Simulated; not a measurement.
**Step by step: formation energy of SiGeC2 (P-4m2) from the elements**

Subject: the formation energy of SiGeC2 (P-4m2) from the elements. Reaction: 2 C (graphite) + Si (diamond) + Ge (diamond) → SiGeC2 (P-4m2). Negative: the products are lower in energy. The value is per atom of the solid.

SiGeC2 (P-4m2), 4 atoms in the cell; this is a structure built by hand that this text hasn't matched to a measured one. Conventional cell: a = 3.156 Å, b = 3.156 Å, c = 4.456 Å, α = 90.00°, β = 90.00°, γ = 90.00°.

Setting: static, neutral cells (PAW) whose structures rest at the PBE+D3(BJ) level. The program runs with its PAW set soft_1. Other levels take these structures. The lattices are those relaxed with PBE+D3(BJ), so at other levels the solids can be strained, which adds to the spread. The r2SCAN runs included a D4 dispersion term, which is taken off here; the PBEsol runs had none. Space groups of crystals are read within 0.01 Å.

Total energies of the cells in eV, at zero smearing width. They compare only within one column; the weights balance every element.

```
cell            atoms  weight       r2SCAN       PBEsol
--------------  -----  ------  -----------  -----------
SiGeC2 (P-4m2)      4      +2  -5445.14678  -5368.12349
C (graphite)        4      −1  -1006.65673   -986.75990
Si (diamond)        2      −1  -1278.13035  -1242.98728
Ge (diamond)        2      −1  -8605.82654  -8507.00218
```

r2SCAN: 2 × (-5445.14678) − (-1006.65673) − (-1278.13035) − (-8605.82654) = 0.320 eV; dividing by 8 atoms gives 0.04 eV/atom.

PBEsol: 2 × (-5368.12349) − (-986.75990) − (-1242.98728) − (-8507.00218) = 0.502 eV; dividing by 8 atoms gives 0.06 eV/atom.

What follows from the r2SCAN value: A formula unit of SiGeC2 has 4 atoms, so it forms with 0.0400 × 4 = 0.160 eV, or 15.4 kJ/mol at 96.485 kJ/mol per eV.
